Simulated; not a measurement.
System: TeO2 (P2₁2₁2₁, No. 19). Method: PBE (PAW).

Settings: plane-wave cutoff 520 eV, scalar-relativistic PAW data made under PBE.

Computed at the level's own relaxed cell.

**Question.** Estimate the volume per atom that the calculation returns.

**Answer.** 
* **volume per atom**: 17.05 Å³/atom

Note: the cell is over a tenth larger than the published one (another phase or state, or a fault of the published cell, is possible); the bulk modulus comes from volumes at which shape and atoms were relaxed.

Spin–orbit coupling is not included.

The computed numbers hold no vibrational or temperature effects.

The program is a code for electronic structure.
